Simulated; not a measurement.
Take Cu3Au in the Cu3Au type structure (space group Pm-3m, No. 221; a = 3.781 Å; relaxed with 0.1 eV smearing) as the base. Axes: x, y, z lie along the cube axes.

Level of theory: PBE (PAW; 420 eV plane waves; spin-orbit coupling left out).

A first run, uniaxial strain ε_xx = −1.26 %, gives secant values C11 ≈ 190 GPa and C12 ≈ 130 GPa from its stress. A second run applies isotropic strain +2.41 %.

Q: What does linear elasticity predict for the bulk modulus −ΔP/(ΔV/V₀) in the second run, and what does the run give?

A: Linear elasticity: (C11 + 2 C12)/3 = 150 GPa. The run gives 110 GPa; any difference comes from nonlinear terms at these strains and numerical noise.

Stability against distortions was not tested. All final runs are without spin polarisation.
